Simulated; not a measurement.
Consider a 24-atom supercell of Si in the diamond structure (space group Fd-3m, No. 227; a = 5.434 Å) at its relaxed geometry.

Level of theory: PBEsol/PAW, spin-orbit coupling left out.

One neutral defect a cell, atoms relaxed at fixed cell.

One change was made to it. Results:

The total moment of the cell is 0.0 μB; the largest displacement of a host atom from its site in the perfect cell is 0.10 Å; the gap of the supercell, read on its 4×3×4 k-mesh, goes from 0.58 eV to zero (the mesh misses the conduction-band minimum: along a band path, bulk Si has a gap of 0.47 eV at this level); the pressure goes from zero to 0.7 GPa.

What was done to the base?
A) Li interstitial (started 2.35 Å from the nearest host atom)
B) Si interstitial (started 2.35 Å from the nearest host atom)
C) Mn on a Si site, symmetric start
D) Pb on a Si site, symmetric start
E) C on a Si site

A, Li interstitial (started 2.35 Å from the nearest host atom). For comparison, the pressure in the other runs: Si interstitial (started 2.35 Å from the nearest host atom) gives 1.5 GPa; Mn on a Si site, symmetric start gives 0.0 GPa; Pb on a Si site, symmetric start gives 2.8 GPa; C on a Si site gives -4.6 GPa.

Other magnetic orders, which the real material may have, were not ruled out. The cell is small, so the values are those of an ordered compound at a high defect concentration; dilute-limit values will differ. A case with no gap was solved on a k-mesh chosen for an insulator, which is coarse for it. Defects with a symmetric start kept the site's symmetry and may sit on a saddle; the others started slightly shaken. With Pb present, leaving out spin-orbit coupling can change the band edges. Starting moments died away, wholly or in part, for Li interstitial (started 2.35 Å from the nearest host atom), Si interstitial (started 2.35 Å from the nearest host atom), Pb on a Si site and C on a Si site; another magnetic solution may exist. Gaps under 0.05 eV, about the width of the smearing, are given as zero.
